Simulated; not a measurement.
Consider Mg₂Sn (space group Fm-3m, No. 225).

```
CELL_PARAMETERS angstrom
      0.00000     3.37302     3.37302
      3.37302     0.00000     3.37302
      3.37302     3.37302     0.00000
ATOMIC_POSITIONS crystal
  Sn 0.00000 0.00000 0.00000
  Mg 0.25000 0.25000 0.25000
  Mg 0.75000 0.75000 0.75000
```

Cartesian axes are those of the cell as printed.

Computed with PBEsol/PAW, no SOC.

Before the change:

The volume per atom comes out as 25.58 Å³ and the band gap is zero.

Modification: uniaxial stress, 2 GPa compression along x, with the cell and atoms free to relax against it.

**Question.** What happens to the energy relative to the base, volume per atom and band gap?

**Answer.** The energy goes up by 5.2 meV/atom; the volume per atom decreases by 0.365 Å³ (25.58 Å³ → 25.22 Å³); the band gap remains zero.

Load acts through the strain it causes; cell and atoms are relaxed under it. Beyond what the load breaks, stability against distortions was not tested.
